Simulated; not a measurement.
For LaBr3 (P6₃/m, No. 176), PBE-D3(BJ) (PAW) gives:

- equilibrium lattice constant a: 7.936 Å
- c axis length: 4.492 Å

Question: What does r²SCAN (PAW) give for the same quantities?

Answer: 
- lattice constant a: 8.072 Å (increases by 1.7 %)
- lattice parameter c: 4.513 Å (increases by 0.5 %)

Changes are worked out from the printed values.

Unless a cell is named, each level is at its own relaxed cell (PBE-D3(BJ) 30.63, r²SCAN 31.84 Å³/atom).

The program's density-functional and Hartree–Fock values are scalar-relativistic unless marked +SOC, with PAW data made under PBE.
